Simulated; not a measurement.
A 244-atom cell of Cu interstitial in alpha quartz, charge 0, off equilibrium (a step of a relaxation). Calculation: PBE, PAW (plane waves to 420 eV). Γ-point k-points, spin-polarised from a moment of 1 μB. The relaxation began from the geometry relaxed at the charge before, with small random moves. Other starts of this defect can end lower.

```
244
Lattice="15.063 0.000 0.000 -7.532 13.045 0.000 0.000 0.000 16.529" Properties=species:S:1:pos:R:3 pbc="T T T"
Si    -1.195     2.077     1.833
Si     2.232    -0.015     3.627
Si     1.311     2.290     0.003
O     -1.061     3.229     2.977
O      0.246     1.798     1.134
O      1.332     1.088     4.409
O      0.844     3.649     4.816
O      3.171     0.652     2.448
O      2.746     2.593     0.698
Si    -1.190     2.091     7.365
Si     2.427     0.023     9.165
Si     1.323     2.270     5.538
O     -1.105     3.258     8.500
O      0.279     1.844     6.716
O      1.473     1.145     9.851
O      0.810     3.668    10.332
O      3.419     0.702     8.060
O      2.787     2.514     6.202
Si    -1.178     2.044    12.844
Si     2.389     0.005    14.698
Si     1.321     2.282    11.009
O     -1.047     3.206    13.976
O      0.256     1.768    12.129
O      1.445     1.130    15.396
O      0.813     3.670    15.830
O      3.334     0.692    13.561
O      2.756     2.553    11.723
Si    -3.691     6.393     1.807
Si    -0.098     4.334     3.679
Si    -1.191     6.604    -0.028
O     -3.520     7.562     2.919
O     -2.267     6.100     1.085
O     -1.047     5.446     4.393
O     -1.655     7.989     4.800
O      0.841     5.024     2.540
O      0.246     6.860     0.686
Si    -3.702     6.430     7.351
Si    -0.131     4.358     9.196
Si    -1.179     6.613     5.518
O     -3.572     7.585     8.492
O     -2.266     6.155     6.642
O     -1.078     5.480     9.896
O     -1.663     8.035    10.315
O      0.822     5.037     8.063
O      0.251     6.897     6.237
Si    -3.711     6.469    12.855
Si    -0.114     4.339    14.673
Si    -1.190     6.649    11.024
O     -3.590     7.614    14.007
O     -2.268     6.198    12.156
O     -1.074     5.464    15.346
O     -1.675     8.004    15.830
O      0.837     5.024    13.544
O      0.257     6.897    11.721
Si    -6.276    10.754     1.801
Si    -2.601     8.667     3.665
Si    -3.711    10.998     0.041
O     -6.275    11.938     2.923
O     -4.796    10.532     1.164
O     -3.635     9.688     4.390
O     -4.406    12.166     4.738
O     -1.659     9.449     2.597
O     -2.289    11.292     0.772
Si    -6.255    10.764     7.367
Si    -2.629     8.710     9.192
Si    -3.810    10.843     5.507
O     -6.059    11.963     8.449
O     -4.836    10.373     6.672
O     -3.593     9.812     9.900
O     -4.191    12.365    10.315
O     -1.700     9.413     8.055
O     -2.374    11.208     6.197
Si    -6.236    10.780    12.864
Si    -2.625     8.715    14.716
Si    -3.720    10.981    11.026
O     -6.105    11.944    13.995
O     -4.794    10.519    12.156
O     -3.560     9.824    15.449
O     -4.201    12.362    15.831
O     -1.690     9.405    13.573
O     -2.279    11.252    11.729
Si     3.780     2.048     1.836
Si     7.565     0.023     3.667
Si     6.295     2.257     0.024
O      3.942     3.191     2.989
O      5.217     1.741     1.128
O      6.707     1.203     4.419
O      5.912     3.733     4.768
O      8.484     0.681     2.506
O      7.735     2.536     0.730
Si     3.867     2.103     7.356
Si     7.389     0.020     9.147
Si     6.425     2.399     5.538
O      3.915     3.271     8.490
O      5.376     1.944     6.727
O      6.455     1.128     9.883
O      5.834     3.669    10.322
O      8.329     0.723     8.013
O      7.858     2.700     6.248
Si     3.822     2.074    12.859
Si     7.413     0.017    14.691
Si     6.332     2.288    11.022
O      3.944     3.242    13.987
O      5.264     1.805    12.155
O      6.452     1.116    15.400
O      5.805     3.646    15.860
O      8.354     0.711    13.558
O      7.772     2.562    11.723
Si     1.319     6.401     1.822
Si     4.890     4.340     3.646
Si     3.825     6.644    -0.012
O      1.433     7.575     2.947
O      2.763     6.151     1.120
O      3.925     5.438     4.366
O      3.337     7.982     4.790
O      5.788     5.028     2.471
O      5.266     6.932     0.686
Si     1.326     6.412     7.360
Si     4.894     4.366     9.189
Si     3.823     6.601     5.500
O      1.473     7.570     8.496
O      2.755     6.132     6.638
O      3.949     5.489     9.885
O      3.339     8.021    10.368
O      5.848     5.037     8.050
O      5.260     6.885     6.205
Si     1.321     6.416    12.857
Si     4.900     4.346    14.704
Si     3.835     6.628    11.041
O      1.433     7.578    13.992
O      2.767     6.143    12.168
O      3.954     5.484    15.379
O      3.325     8.025    15.820
O      5.876     5.014    13.583
O      5.282     6.867    11.738
Si    -1.183    10.823     1.872
Si     2.391     8.675     3.661
Si     1.302    10.983    -0.004
O     -0.999    12.006     2.983
O      0.232    10.524     1.132
O      1.439     9.776     4.384
O      0.942    12.343     4.792
O      3.333     9.388     2.541
O      2.749    11.234     0.692
Si    -1.254    10.789     7.312
Si     2.411     8.689     9.210
Si     1.323    10.940     5.512
O     -1.112    11.981     8.414
O      0.173    10.517     6.583
O      1.434     9.802     9.882
O      0.798    12.342    10.263
O      3.382     9.374     8.101
O      2.736    11.187     6.263
Si    -1.204    10.783    12.859
Si     2.370     8.708    14.692
Si     1.294    10.978    10.998
O     -1.071    11.949    13.984
O      0.230    10.514    12.140
O      1.406     9.809    15.399
O      0.831    12.367    15.816
O      3.299     9.415    13.557
O      2.731    11.265    11.706
Si     8.867     2.101     1.812
Si    12.424     0.000     3.666
Si    11.386     2.330    -0.032
O      8.973     3.254     2.958
O     10.296     1.878     1.082
O     11.474     1.105     4.391
O     10.873     3.650     4.809
O     13.357     0.701     2.530
O     12.819     2.576     0.692
Si     8.881     2.117     7.378
Si    12.431     0.016     9.186
Si    11.377     2.276     5.519
O      9.005     3.229     8.558
O     10.323     1.823     6.680
O     11.472     1.135     9.876
O     10.915     3.698    10.346
O     13.380     0.707     8.059
O     12.830     2.547     6.197
Si     8.848     2.089    12.853
Si    12.418     0.013    14.678
Si    11.368     2.288    11.023
O      8.985     3.251    13.984
O     10.284     1.815    12.142
O     11.501     1.161    15.370
O     10.910     3.714    15.789
O     13.389     0.663    13.543
O     12.813     2.527    11.721
Si     6.319     6.419     1.821
Si     9.934     4.350     3.677
Si     8.838     6.633    -0.001
O      6.445     7.551     2.987
O      7.765     6.152     1.126
O      8.987     5.463     4.392
O      8.364     8.007     4.791
O     10.885     5.031     2.546
O     10.283     6.880     0.701
Si     6.324     6.428     7.351
Si     9.956     4.372     9.219
Si     8.847     6.634     5.515
O      6.419     7.583     8.495
O      7.773     6.181     6.653
O      8.999     5.490     9.904
O      8.307     8.016    10.343
O     10.875     5.046     8.055
O     10.284     6.906     6.228
Si     6.353     6.395    12.870
Si     9.929     4.381    14.674
Si     8.846     6.651    11.037
O      6.469     7.565    13.991
O      7.797     6.133    12.170
O      8.961     5.477    15.386
O      8.351     8.022    15.834
O     10.849     5.079    13.529
O     10.286     6.963    11.726
Si     3.815    10.768     1.830
Si     7.403     8.683     3.662
Si     6.298    10.954    -0.033
O      3.936    11.938     2.956
O      5.255    10.492     1.128
O      6.462     9.802     4.372
O      5.834    12.343     4.793
O      8.319     9.358     2.496
O      7.760    11.201     0.625
Si     3.839    10.752     7.374
Si     7.350     8.702     9.218
Si     6.327    10.967     5.502
O      3.960    11.937     8.482
O      5.263    10.488     6.638
O      6.391     9.805     9.927
O      5.839    12.374    10.325
O      8.286     9.417     8.100
O      7.758    11.250     6.223
Si     3.784    10.802    12.860
Si     7.401     8.694    14.694
Si     6.306    10.991    11.040
O      3.890    11.972    13.986
O      5.239    10.543    12.183
O      6.404     9.787    15.366
O      5.809    12.341    15.808
O      8.348     9.397    13.569
O      7.757    11.243    11.728
Cu     4.622     0.661     4.577
```

Question: Which atoms (counted from 1) feel the largest forces, and how much energy is released by the end of this relaxation?

Answer: 
```csv
atom,Fx,Fy,Fz,size (eV/Å)
Si2,0.28,0.03,0.32,0.43
O8,-0.19,-0.06,-0.25,0.32
Si93,-0.26,-0.09,-0.02,0.27
O95,0.15,0.06,0.18,0.24
Si84,0.13,0.06,-0.18,0.23
```
Relaxation lowers the energy by 0.12 eV.
